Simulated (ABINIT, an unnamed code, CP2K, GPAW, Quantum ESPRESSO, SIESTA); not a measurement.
**SrBi3 (Pm-3m, 4 atoms in the cell) computed with different codes at matched settings**

Self-consistent single point, at a second geometry (lattice scaled by 0.98). First geometry:

```
CELL_PARAMETERS angstrom
      5.04969     0.00000     0.00000
      0.00000     5.04969     0.00000
      0.00000     0.00000     5.04969
ATOMIC_POSITIONS crystal
  Sr 0.00000 0.00000 0.00000
  Bi 0.50000 0.50000 0.00000
  Bi 0.00000 0.50000 0.50000
  Bi 0.50000 0.00000 0.50000
```

Shared settings, as the unnamed code writes them: kpoints.mp_grid.grid = 5 5 5; scf.occupations.method = gaussian; scf.occupations.width = 0.0073 Ry. Potentials and cutoffs stand in the table.

```
code                                                                                                                                      model  ΔF from the first geometry (meV/atom)  pressure (GPa)       cutoff
----------------  -----------------------------------------------------------------------------------------------------------------------------  -------------------------------------  --------------  -----------
Quantum ESPRESSO                                                          PBEsol, PseudoDojo standard norm-conserving (PBESOL) pseudopotentials                                   -5.8            0.97        70 Ry
ABINIT                                                           PBEsol, norm-conserving pseudopotentials (PseudoDojo nc-sr-04 PBEsol standard)                                   -5.8            0.96        68 Ry
GPAW                                                                                      PBEsol, GPAW PAW datasets PBEsol (made by gpaw-setup)                                   -4.4            1.10       600 eV
SIESTA            GGA PBEsol, numerical atomic orbitals DZP, PseudoDojo PBEsol standard norm-conserving potentials (rewritten from UPF to PSML)                                   11.9            2.95  grid 400 Ry
CP2K                                                                 PBEsol, GPW, DZVP-MOLOPT-SR-GTH basis, GTH-PBE potentials (GTH_POTENTIALS)                                   19.4            3.33  grid 500 Ry
unnamed                                                                                                 PBEsol, default PAW files made with PBE                                   -5.1            1.02      default
```

On the unnamed code's run: spin-orbit coupling is off.

The spread over the programs that give each value: ΔF from the first geometry within 25.2 meV/atom; pressure within 2.37 GPa.

SIESTA and CP2K use small atom-centred bases, whose incompleteness enters pressures, forces and empty levels differently from a plane-wave cutoff. The unnamed code's pressure is given at a fixed set of plane waves, as the other plane-wave codes print theirs. In the pressure, SIESTA (by 1.95) and CP2K (by 2.33) lie more than 1 GPa from the median of the plane-wave programs.

The starting cell comes from a database of computed structures (which also holds hypothetical and non-ambient phases and stackings), without a prior relaxation at this level. Its lattice was rescaled by a random factor within 2.5 % of one. For this run, on top of that: lattice scaled by 0.98.

Left out of this page: Elk and FLEUR (not drawn, or without a comparable value).

Keys are those of the unnamed code.
